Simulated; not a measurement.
Base system: BeTe in the zinc blende structure (space group F-43m, No. 216; a = 5.664 Å). Axes: x, y, z lie along the cube axes.

Calculations: PBE (PAW, scalar-relativistic without spin-orbit coupling).

Strains are applied to the cell and any free atomic positions relax; under biaxial strain the out-of-plane vector relaxes too.

One change was made to it. Results:

| quantity | base | after |
|---|---|---|
| shortest interatomic distance | 2.452 Å | 2.447 Å |
| valence-band top at Γ (three highest levels, from the VBM) | 0.00, 0.00, 0.00 eV | 0.00, 0.00, -0.05 eV |
| band gap | 2.03 eV | 1.98 eV |

Which change produced these results?
A. biaxial strain +1.50 %, plane normal [001], relaxed out of plane
B. biaxial strain +1.00 %, plane normal [001], relaxed out of plane
C. biaxial strain −0.50 %, plane normal [001], relaxed out of plane
D. biaxial strain −1.50 %, plane normal [001], relaxed out of plane

C, biaxial strain −0.50 %, plane normal [001], relaxed out of plane. For comparison, the band gap in the other runs: biaxial strain +1.50 %, plane normal [001], relaxed out of plane gives 1.87 eV; biaxial strain −1.50 %, plane normal [001], relaxed out of plane gives 1.87 eV; biaxial strain +1.00 %, plane normal [001], relaxed out of plane gives 1.92 eV.

Spin-orbit coupling, missing from the scalar runs, can matter with Te. Stability against distortions was not tested.
